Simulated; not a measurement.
Input:

End structure of a Al slab with (111) faces (20 atoms a cell, 20 planes), at the in-plane lattice given:

```
CELL_PARAMETERS angstrom
      2.86378     0.00000     0.00000
      1.43189     2.48011     0.00000
      0.00000     0.00000    85.00000
ATOMIC_POSITIONS crystal
  Al 0.66667 0.66667 0.10158
  Al 0.00000 0.00000 0.12877
  Al 0.33333 0.33333 0.15537
  Al 0.66667 0.66667 0.18211
  Al 0.00000 0.00000 0.20882
  Al 0.33333 0.33333 0.23548
  Al 0.66667 0.66667 0.26217
  Al 0.00000 0.00000 0.28881
  Al 0.33333 0.33333 0.31547
  Al 0.66667 0.66667 0.34212
  Al 0.00000 0.00000 0.36879
  Al 0.33333 0.33333 0.39543
  Al 0.66667 0.66667 0.42209
  Al 0.00000 0.00000 0.44874
  Al 0.33333 0.33333 0.47543
  Al 0.66667 0.66667 0.50208
  Al 0.00000 0.00000 0.52880
  Al 0.33333 0.33333 0.55554
  Al 0.66667 0.66667 0.58214
  Al 0.00000 0.00000 0.60932
```

Set-up: 20 atoms; mesh 12x12x1; 0.1 eV smearing; dipole correction on; all atoms relaxed; start symmetry kept, larger cells not searched; no spin, no spin-orbit, no U.

Q: Give the work function of the top face at the level PBE with D3(BJ) dispersion.

A: 4.06 eV
